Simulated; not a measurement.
**Response to strain in TlBiS2**

Take TlBiS2 (space group R-3m, No. 166; a = 4.157 Å, c = 22.334 Å (hexagonal axes)) as the base.

Strains are applied to the cell and any free atomic positions relax.

Computed with PBE (PAW, no spin-orbit coupling).

Notes on the quantities. pressure: mean of the normal stresses, compression positive.

```json
[
 {"isotropic strain (%)": "0", "pressure (GPa)": "0.0"},
 {"isotropic strain (%)": "0.6", "pressure (GPa)": "?"},
 {"isotropic strain (%)": "1.2", "pressure (GPa)": "-1.3"},
 {"isotropic strain (%)": "1.8", "pressure (GPa)": "-1.9"},
 {"isotropic strain (%)": "2.4", "pressure (GPa)": "-2.5"},
 {"isotropic strain (%)": "3", "pressure (GPa)": "-3.0"}
]
```

Question: Fit P = P₀ − Bδ + Cδ² with δ = (1 + ε)³ − 1 to the rows shown and predict the withheld row.

Answer: Least squares on the printed values gives P₀ = 0.0 GPa, B = 38.1 GPa (at held cell shape), C = 60.7 GPa (largest residual 0.0 GPa); this predicts -0.7 GPa, and the run gives -0.7 GPa, in agreement.

Stability against distortions was not tested.
